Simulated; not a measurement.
Surface: Si(100) 2x1 dimer surface, one row of 4 dimers, 5 layers, bottom layer H-capped and fixed, every top atom capped by H; cell 7.7 x 15.3 Å; one H replaced by OH; about 5 Å thick over the host's atoms, 24 atoms held; the lower dihydride is canted and the layers over it are shifted sideways by a few tenths of an Å, alike in all states. These are PBE-D3(BJ) (plane waves to 420 eV, PAW) values and carry that method's errors. k mesh 2 x 1 x 1. The slab states were run without spin polarisation. Results hold for this slab, coverage and mesh. All energies are electronic energies at 0 K, without vibrations. Each state was relaxed from one prepared geometry.

End state of this step: H2O attacks the fragment of SiCl4 (once exchanged) and HCl forms. Atoms near the product:

```csv
atom,x (Å),y (Å),z (Å)
H(60),8.789,8.275,9.002
H(61),8.814,12.150,9.013
H(62),4.625,12.127,9.014
O(63),4.695,8.266,9.135
Si(a0),4.181,8.249,10.659
Cl(a1),7.046,11.040,10.989
Cl(a2),2.974,9.847,11.061
Cl(a3),3.138,6.539,11.099
O(b0),5.550,8.311,11.578
H(b1),6.526,9.870,11.262
H(b2),5.445,8.135,12.526
```

Q: What energy does it take to move HCl into the gas, one a cell, with the surface relaxed behind it, and what are its closest contacts before it leaves?

A: 0.30 eV. Its closest contacts to the rest of the cell: H(b1)...O(b0) 1.87 Å, H(b1)...H(b2) 2.40 Å, Cl(a1)...H(61) 2.87 Å.
